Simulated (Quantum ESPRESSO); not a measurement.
**A short convergence ladder for Nb (Im-3m, 1 atom in the cell)**

```
Nb
1.0
    1.65825     1.65825     1.65825
   -1.65825     1.65825     1.65825
   -1.65825    -1.65825     1.65825
Nb
1
Direct
  0.00000   0.00000   0.00000
```

Base method: PBE, SSSP 1.1.2 efficiency (PBE) pseudopotentials (plane waves; Quantum ESPRESSO 7.5).

Base settings: ecutwfc = 50 Ry; ecutrho = 400 Ry; occupations = smearing; smearing = fd; degauss = 0.0073499 Ry; potentials = {Nb: Nb.pbe-spn-kjpaw_psl.0.3.0.UPF}; K_POINTS = automatic 14 14 14 0 0 0; conv_thr = 1e-09 Ry.

Core times come from one kind of shared machine, to one figure; runs under 30 s give none.

**The size of a vacancy's supercell**

On Nb (Im-3m, 2 atoms in the cell), and larger cells.

Steps: 2 x 1 x 1 supercell, one Nb atom taken out, nothing relaxed; 2 x 2 x 1 supercell, one Nb atom taken out, nothing relaxed; and so on, with the mesh thinned in proportion.

Only quantities that move along the ladder and can be compared are tabulated.

```tsv
atoms	unrelaxed vacancy energy (eV)	core time / last (rough)
2	2.271	0.3
4	2.736	0.6
8	2.916	1
```

Smallest size that holds the unrelaxed vacancy energy within 0.1 eV: not settled: the last two steps still differ by 0.18 eV, over half the tolerance, so the ladder does not show it.

On the base run: the starting cell has typed, rounded lattice constants, without a prior relaxation at this level. Its lattice was rescaled by up to half a per cent. Spin polarisation is off.
